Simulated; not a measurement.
Data:

```xyz
4
Lattice="4.3402 0.0000 0.0000 0.0000 7.1026 0.0000 2.1701 0.0000 1.2529" Properties=species:S:1:pos:R:3 pbc="T T T"
B      3.6168     5.3269     1.2529
B      5.0635     1.7756     1.2529
N      0.0000     5.3269     0.0000
N      0.0000     1.7756     0.0000
```

Space group of this cell: P6_3/mmc. The cell was relaxed by PBE-D3(BJ); by r2SCAN its mean pressure is -1.3 GPa.

Transport runs along the normal of the first two printed cell vectors, the (110) plane of the conventional cell.

No gap correction and no spin-orbit coupling; mid-gap values are interpolated between computed energies.

Problem. State the band gap and the smallest decay constant κ at mid-gap according to r2SCAN.

Solution. Gap 4.09 eV on a 24×4×24 mesh; κ = 0.333 1/Å, at (0.500, 0.000) of the in-plane reciprocal vectors. At the zone centre, at the nearest computed energy, the slowest state has κ = 0.38 1/Å.
